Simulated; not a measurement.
**fcc Al (0 0 1) on ceria (0 0 1) (film strained to the substrate, faces as cut)**

A periodic stack without vacuum, fcc Al (0 0 1) on ceria (0 0 1) (film strained to the substrate, faces as cut): substrate slab Ce6O10, film Al12, surface cells [[1, 0], [1, 1]] and [[0, -1], [2, 1]], film strained by -4.4 and -4.4 %, faces Ce/Ce and Al/Al as cut (like faces can put a slab off its formula).

The start was prepared with a machine-learned potential, and the result is one local minimum, with the in-plane cell held and forces under 0.04 eV/Å; the film can end far from its bulk form.

Method: PBE (plane waves to 420 eV, PAW). Spin–orbit coupling is left out; the runs are not spin-polarised; PBE gaps are too small against experiment; cerium has no Hubbard term. Its k-point mesh 8×8×1, Fermi–Dirac width 0.05 eV.

interface area: 14.9 Å²
period: 29.47 Å
gaps between the outermost planes at the two interfaces: 2.76 and 2.76 Å
Al–Ce contacts across the interfaces within 1.22 times the sum of covalent radii: 8, mean 3.37 Å

```yaml
crystal:
  lattice:
    - [3.86377, 0.00011, 0.04020]
    - [0.00010, 3.86393, -0.02020]
    - [-0.33597, -1.76447, 29.47973]
  atoms:
    - { symbol: Ce, position: [0.11755, 0.02993, 0.14143] }
    - { symbol: Ce, position: [0.61713, 0.48502, 0.05138] }
    - { symbol: Ce, position: [0.11801, 0.12124, 0.32452] }
    - { symbol: Ce, position: [0.61784, 0.57553, 0.23288] }
    - { symbol: Ce, position: [0.11846, 0.21169, 0.50601] }
    - { symbol: Ce, position: [0.61825, 0.66682, 0.41597] }
    - { symbol: O, position: [0.61733, 0.00372, 0.08893] }
    - { symbol: O, position: [0.11735, 0.50376, 0.08896] }
    - { symbol: O, position: [0.61791, 0.09837, 0.27869] }
    - { symbol: O, position: [0.11798, 0.59841, 0.27871] }
    - { symbol: O, position: [0.11772, 0.55136, 0.18446] }
    - { symbol: O, position: [0.61778, 0.05137, 0.18443] }
    - { symbol: O, position: [0.61826, 0.19297, 0.46844] }
    - { symbol: O, position: [0.11833, 0.69301, 0.46846] }
    - { symbol: O, position: [0.11805, 0.64539, 0.37296] }
    - { symbol: O, position: [0.61814, 0.14541, 0.37295] }
    - { symbol: Al, position: [0.11791, 0.29467, 0.67181] }
    - { symbol: Al, position: [0.61794, 0.79417, 0.67077] }
    - { symbol: Al, position: [0.61769, 0.25872, 0.59957] }
    - { symbol: Al, position: [0.11758, 0.75882, 0.59986] }
    - { symbol: Al, position: [0.11819, 0.36572, 0.81417] }
    - { symbol: Al, position: [0.61812, 0.86558, 0.81386] }
    - { symbol: Al, position: [0.61788, 0.33036, 0.74320] }
    - { symbol: Al, position: [0.11787, 0.83050, 0.74350] }
    - { symbol: Al, position: [0.11766, 0.43768, 0.95780] }
    - { symbol: Al, position: [0.61779, 0.93760, 0.95751] }
    - { symbol: Al, position: [0.61795, 0.40153, 0.88555] }
    - { symbol: Al, position: [0.11789, 0.90204, 0.88660] }
```
